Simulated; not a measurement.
HfSiO4 (I4₁/amd, No. 141, 12 atoms in the cell; start mp-4609) was calculated with dielectric-dependent PBEsol hybrid (PAW).

Settings: plane-wave cutoff 460 eV, 6×6×6 k mesh, Fermi–Dirac smearing 0.01 eV, exact-exchange fraction 0.250 as found, scalar-relativistic PAW data made under PBE.

Cell (relaxed with PBEsol):

```yaml
crystal:
  lattice:
    - [-3.29170, 3.29170, 2.98329]
    - [3.29170, -3.29170, 2.98329]
    - [3.29170, 3.29170, -2.98329]
  atoms:
    - { symbol: Hf, position: [0.00000, 0.00000, 0.00000] }
    - { symbol: Hf, position: [0.75000, 0.25000, 0.50000] }
    - { symbol: Si, position: [0.25000, 0.75000, 0.50000] }
    - { symbol: Si, position: [0.50000, 0.50000, 0.00000] }
    - { symbol: O, position: [0.13332, 0.31809, 0.81522] }
    - { symbol: O, position: [0.06809, 0.75287, 0.68478] }
    - { symbol: O, position: [0.50287, 0.31809, 0.18478] }
    - { symbol: O, position: [0.06809, 0.38332, 0.31522] }
    - { symbol: O, position: [0.61668, 0.93191, 0.68478] }
    - { symbol: O, position: [0.68191, 0.86668, 0.18478] }
    - { symbol: O, position: [0.24713, 0.93191, 0.31522] }
    - { symbol: O, position: [0.68191, 0.49713, 0.81522] }
```

Task: Give the computed band gap, smallest direct gap on the k points sampled and Γ–Γ gap.

Result: 
* **band gap**: 7.98 eV
* **smallest direct gap on the k points sampled**: 8.37 eV
* **Γ–Γ gap**: 8.45 eV

Note: cell and atoms aren't relaxed at this level (largest force component 0.34 eV/Å, pressure -4.9 GPa).

Spin–orbit coupling is not included.

Static lattice: no zero-point or thermal effects.

A start named mp-… is a Materials Project structure, which need not be a measured phase.
